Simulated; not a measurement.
Cubic perovskite TlCdF3, treated with PBE0 (PAW).

The input as run:

Input:
```yaml
crystal:
  lattice:
    - [4.5162281954, 0.0, 0.0]
    - [0.0, 4.5162281954, 0.0]
    - [0.0, 0.0, 4.5162281954]
  atoms:
    - { symbol: Tl, position: [0.0, 0.0, 0.0] }
    - { symbol: Cd, position: [0.5, 0.5, 0.5] }
    - { symbol: F, position: [0.5, 0.0, 0.5] }
    - { symbol: F, position: [0.0, 0.5, 0.5] }
    - { symbol: F, position: [0.5, 0.5, 0.0] }
basis:
  ecutwfc: 460
  ecutrho_ratio: 4
  xc_grid: 2
kpoints:
  mp_grid: { grid: [6, 6, 6] }
hamiltonian:
  xc: pbe0
  dispersion: none
  pseudopotentials: { kind: paw }
scf:
  occupations: { method: fermi_dirac, width: 0.01 }
  convergence: { dr2_threshold: 0.0000000005 }
output:
  forces: true
  stress: true
  eigenvalues: true
```

Problem. How many irreducible k-points, plane waves at Γ does the program set up, and what pressure does the run end with?

Solution. 20 irreducible k-points, 2103 plane waves at Γ; P = -2.65 GPa, so the cell is stretched on average and its volume would shrink at this level.

Output (set-up and result lines):

```
WARN output.stress: scf.exx.energy_threshold = 1e-6 eV is looser than the 5e-8 eV advised for a stress under a hybrid functional (1e-8 eV for each atom of the …
Crystal: 5 atoms, lattice volume = 92.114 Å³
Basis set: ecut = 460 eV, 2103 PW (Γ), exchange–correlation on 64×64×64 points (8 copies of the dense FFT grid, shifted against one another)
Bands: 33, of which v1, the nominal top of the filled ones, is band 27 counted from 1 (26 counted from 0)
Symmetry: 48 space group operations
Space group: Pm-3m (ITA 221), of the structure as read, at distance tolerance 4.5e-5 Å
k-points: 20 of 216
Functional: x = pbe(κ = 0.804, μ = 0.2195149727645171), c = pbe(β = 0.06672455060314922), warm-up for x = 0.75 pbe(κ = 0.804, μ = 0.2195149727645171) + 0.25 exact, c = pbe(β = 0.06672455060314922)
SCF iter   1: F=—  HF=-22125.484961 eV  |F-HF|=—  |Δ(HF+E_count)|=         —  Δρ=1.43e-3  dr2=1.22e-3
SCF iter   2: F=-22125.485350 eV  HF=-22125.485177 eV  |F-HF|=1.73e-4  |Δ(HF+E_count)|=   2.16e-4  Δρ=5.78e-4  dr2=1.25e-4
Crystal: 5 atoms, lattice volume = 92.114 Å³
Initial density: handed on by an earlier stage of this run
Functional: x = 0.75 pbe(κ = 0.804, μ = 0.2195149727645171) + 0.25 exact, c = pbe(β = 0.06672455060314922)
  ...
Crystal: 5 atoms, lattice volume = 92.114 Å³
SCF iter   5: F=—  HF=-22128.733801 eV  |F-HF|=—  |Δ(HF+E_count)|=   1.02e-8  Δρ=1.92e-6  dr2=1.41e-9
SCF iter   6: F=-22128.733801 eV  HF=-22128.733801 eV  |F-HF|=7.28e-12  |Δ(HF+E_count)|=  5.60e-10  Δρ=2.82e-7  dr2=9.49e-11
SCF 3 converged in 6 iterations: F = -22128.733801 eV  dr2 = 9.49e-11
Free energy (F): -22128.733802 eV
Internal energy: -22128.733802 eV  (E = F + TS)
E sigma→0 (E₀):  -22128.733802 eV
Fermi energy:    5.631270 eV
--- Forces (eV/Å), atoms counted from 1 ---
  atom   1  Tl    -0.00000000     0.00000000     0.00000000
  atom   2  Cd    -0.00000000    -0.00000000    -0.00000000
  atom   3  F     -0.00000000    -0.00000000    -0.00000000
  atom   4  F      0.00000000     0.00000000     0.00000000
  atom   5  F      0.00000000    -0.00000000    -0.00000000
--- Stress (GPa, compression-positive) ---
       -2.654543       0.000000       0.000000
        0.000000      -2.654543       0.000000
        0.000000       0.000000      -2.654543
  P = ⅓ Tr σ = -2.6545 GPa (-26.545 kbar)
```

The cell is one volume of an energy–volume scan, off the minimum.

The PAW data were made under PBE.

Note: the volume lies 8 % above that of the published cell.
